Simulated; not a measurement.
System: spinel ZnAl₂O₄. Method: PBE-D3(BJ) (PAW).

Settings: plane-wave cutoff 520 eV, 8×8×8 k mesh, Fermi–Dirac smearing 0.01 eV, scalar-relativistic PAW data made under PBE.

Shape and atoms are relaxed at each volume.

The direct gap at Γ against volume; x = 100 ln(V/9.552 Å³). One gap is withheld.

```json
[
 {"V (Å³/atom)": "9.170", "x": "-4.08", "gap (eV)": "?"},
 {"V (Å³/atom)": "9.361", "x": "-2.02", "gap (eV)": "4.162"},
 {"V (Å³/atom)": "9.552", "x": "0.00", "gap (eV)": "4.011"},
 {"V (Å³/atom)": "9.743", "x": "1.98", "gap (eV)": "3.864"},
 {"V (Å³/atom)": "9.934", "x": "3.92", "gap (eV)": "3.722"}
]
```

### Question
Fit a straight line to the rows shown, give the volume deformation potential and predict the withheld gap.

### Answer
Means of the 4 rows: x̄ = 0.970, ȳ = 3.9397 eV. Σ(x − x̄)(y − ȳ) = -1.4525 and Σ(x − x̄)² = 19.604, so the slope is -0.0741 eV per unit of x, and dE_g/d ln V = -7.4 eV. At x = -4.08: 3.9397 + (-0.0741) × (-4.08 − (0.970)) = 4.314 eV. The run gives 4.316 eV, 0.002 eV above the line.

Note: the bulk modulus comes from volumes at which shape and atoms were relaxed.
